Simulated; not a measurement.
# How far a parabola holds: energy against volume of cubic perovskite RbCdF3

Results of r²SCAN (plane waves, PAW) for cubic perovskite RbCdF3. Settings: plane-wave cutoff 560 eV, 8×8×8 k mesh, Fermi–Dirac smearing 0.01 eV, scalar-relativistic PAW data made under PBE. The cell has no free parameter but its volume, all volumes share cutoff and mesh, and the runs aren't spin-polarised. Energies are free energies at the run's smearing, counted from the lowest row; static lattice.

| V (Å³/atom) | E (meV/atom) |
|---|---|
| 16.528 | 6.11 |
| 16.872 | 1.46 |
| 17.216 | 0.00 |
| 17.560 | 1.36 |
| 17.905 | 5.26 |
| 18.249 | ? |

Problem. Using a parabola, estimate the missing E at V = 18.249 from the other rows, showing the fit.

Solution. With u = V - 17.2, the rows have u = -0.6720, -0.3280, 0.0160, 0.3600, 0.7050. Least squares gives E = 0.005 - 0.9167·u + 12.0041·u². Residuals (row less fit): 0.068, -0.137, 0.007, 0.129, -0.065; standard error 0.149 (degrees of freedom: 2). The fitted curve has its minimum at V = 17.2, where E = -0.01. Its curvature is d²E/dV² = 2 × 12.0041 meV/Å⁶, so B = V0·d²E/dV² × 0.1602 = 66.3 GPa. At the withheld row, u = 1.0490, so E = 0.005 - 0.9167 × 1.0490 + 12.0041 × 1.0490² = 12.253 meV/atom. The calculation gives 11.37 meV/atom, 0.883 meV/atom below the prediction (7.8 % of the range of E in the table). The row lies outside the fitted rows, so this is an extrapolation. From the scatter of the fitted rows alone, a prediction at this place has a standard error of 0.353 meV/atom, so the miss is 2.5 times that.

The residuals are curvature that a parabola lacks, not noise. A solid that stiffens under compression and softens on expansion lies above the parabola at the compressed end and under it at the expanded end, as this row does. A third-order Birch-Murnaghan fit to the whole scan has B0 = 65.8 GPa. Only scans are tabulated whose curvature falls smoothly with volume, and where the parabola meets the shown rows within 5 % of their range and misses the end by 0.1 meV or more.

Note: the relaxation could not lower the start's symmetry, so the cell can be a saddle point above a distorted one.
